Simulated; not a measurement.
# A computed series for MgS: element substitutions

Start from MgS in the rock salt structure (space group Fm-3m, No. 225; a = 5.1820 Å).

Each row replaces one element on all its sites; cell and atoms are relaxed.

Levels (PAW): PBEsol (420 eV, no SOC); r2SCAN (500 eV, no spin-orbit coupling).

Band gaps by level, all at the geometries relaxed with PBEsol:

```csv
case,PBEsol,r2SCAN
base,2.73 eV,3.49 eV
S → Cl,zero,zero
S → Se,1.78 eV,[?]
S → Mo,zero,zero
```

### Question
What belongs in the blanks?

### Answer

- S → Se, r2SCAN: 2.50 eV

Single points use the geometry relaxed with PBEsol. No phonon test of stability was made. As relaxed here, MgCl and MgMo are hypothetical phases, not in the database extracts checked. All final runs are without spin polarisation. An odd electron count without spin: MgCl. MgMo has a high density of states at the Fermi level and may be magnetic at this level.
